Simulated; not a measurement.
System: Ru vacancy in TiRu (Pm-3m) (neutral cell). The step: one Ru atom jumps into the vacancy from a nearby Ru site; the atom moves 3.07 Å along (0.00, -1.00, 0.00) of the unit cell; the moving atom starts with neighbours 5 Ru at 3.08; 4 Ti at 2.65, 4 Ti at 2.67 Å and ends with 5 Ru at 3.08; 4 Ti at 2.65, 4 Ti at 2.67 Å. DFT values are from the program (plane-wave PAW, 420 eV unless said) in a cell of 36 host sites, spin-restricted, static, with no finite-size correction. Forms of the defect that were not tried may lie lower. For the PBE band: the saddle point's order was not checked, and it lies on a symmetry element of the cell, where a band can be held.

```
Level                                                                           Forward barrier (eV)  Cost of the band or of the saddle's single point
------------------------------------------------------------------------------  --------------------  ------------------------------------------------
CHGNet universal potential (has no charge state), its own band                                  1.75                                                 -
PBE, a 2×2×3 k-point mesh shifted by half a step, band relaxed                                  3.54            about 60 core-minutes (a rough figure)
PBE, a 3×3×5 k-point mesh shifted by half a step, same geometries                               3.82                       very roughly 9 core-minutes
r2SCAN at 500 eV, a 2×2×3 k-point mesh shifted by half a step, same geometries                   [?]                       very roughly 6 core-minutes
```

Task: Some entries are withheld; supply them.

Result: 
- r2SCAN at 500 eV, a 2×2×3 k-point mesh shifted by half a step, same geometries, Forward barrier (eV): 3.63

The program is an electronic-structure code.
